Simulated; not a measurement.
```
CELL_PARAMETERS angstrom
      4.05348     0.00006    -0.09501
     -0.00038     4.05392     0.00567
     -1.31777     2.06870    26.98213
ATOMIC_POSITIONS crystal
  K  0.32166 0.32225 0.04732
  Mg 0.85648 0.78549 0.11889
  F  0.35617 0.78612 0.11789
  F  0.85615 0.28615 0.11788
  F  0.81984 0.82495 0.04273
  K  0.39386 0.24574 0.19604
  Mg 0.92970 0.70781 0.26978
  F  0.42909 0.70856 0.26836
  F  0.92902 0.20863 0.26836
  F  0.89268 0.74719 0.19340
  K  0.46715 0.16857 0.34651
  Mg 0.00345 0.63088 0.42045
  F  0.50237 0.63173 0.41905
  F  0.00291 0.13115 0.41905
  F  0.96578 0.66958 0.34410
  K  0.54817 0.09871 0.49726
  F  0.03528 0.58761 0.49541
  Ba 0.62975 0.03273 0.64487
  Ti 0.11214 0.58519 0.57478
  O  0.11225 0.51414 0.64583
  O  0.07428 0.03542 0.57186
  O  0.55955 0.55014 0.57187
  Ba 0.70331 0.95668 0.79444
  Ti 0.18268 0.50852 0.72206
  O  0.18602 0.43916 0.79460
  O  0.15152 0.96654 0.72076
  O  0.63958 0.47848 0.72076
  Ba 0.77491 0.88163 0.94094
  Ti 0.25321 0.42891 0.87201
  O  0.25810 0.36313 0.94275
  O  0.22651 0.89391 0.87055
  O  0.71664 0.40375 0.87055
```

The first 17 atoms are the substrate (KMgF3-c), the rest the film (BaTiO3-t).

Methods: PBE (plane waves to 420 eV, PAW); HSE06 (plane waves to 420 eV, PAW). Geometries and values that name no level are of the first. Spin–orbit coupling is left out; PBE gaps are too small against experiment. Its k-point mesh 6×6×1, Fermi–Dirac width 0.05 eV. HSE06 ran on meshes of its own (5×5×5, 4×4×4); its edges and gaps are taken over the mesh and over extra points off it, mostly where PBE has its edges.

Describe the bonding at the interfaces and give the band alignment.

A periodic stack without vacuum, tetragonal BaTiO3 (0 0 1) on cubic KMgF3 (0 0 1) (film strained to the substrate, faces as cut): substrate slab K4Mg3F10, film Ba3Ti3O9, surface cells [[0, 1], [-1, 0]] and [[0, 1], [-1, 0]], film strained by +1.7 and +1.7 %, faces FK/FK and OTi/BaO as cut (like faces can put a slab off its formula).
- interface area: 16.4 Å²
- period: 26.94 Å
- gaps between the outermost planes at the two interfaces: 2.01 and 2.69 Å
- Ba–K contacts across the interfaces within 1.22 times the sum of covalent radii: 5, mean 4.04 Å
- K–O contacts across the interfaces within 1.22 times the sum of covalent radii: 5, mean 2.85 Å
- K–Ti contacts across the interfaces within 1.22 times the sum of covalent radii: 4, mean 3.55 Å
- Ba–F contacts across the interfaces within 1.22 times the sum of covalent radii: 1, mean 2.74 Å
- Ti–F contacts across the interfaces within 1.22 times the sum of covalent radii: 1, the shortest contact of all, with F completing the coordination of the outermost Ti
- PBE gap of the stack on the mesh, by band count: 1.88 eV
- two interfaces: unlike, so that offsets are their mean
- film's bulk band edges: from strained BaTiO3 held in P4mm, polar along the normal; in the stack Ti is off-centre mostly within the plane, so the offsets are approximate
- Fermi level over the substrate's valence edge (PBE): +4.06 eV
- valence offset, film less substrate (PBE, at the middle of a substrate layer that carries a field): +2.84 eV
- conduction offset (PBE, at the middle of a substrate layer that carries a field): -2.32 eV
- valence offset, film less substrate (HSE06 edges on the PBE line-up, at the middle of a substrate layer that carries a field): +3.54 eV
- conduction offset (HSE06 edges on the PBE line-up, at the middle of a substrate layer that carries a field): -2.43 eV
- spin-polarised check at this geometry: falls back to no moment
- slope of the mean potential energy in the substrate: +8.4 MV/cm × e
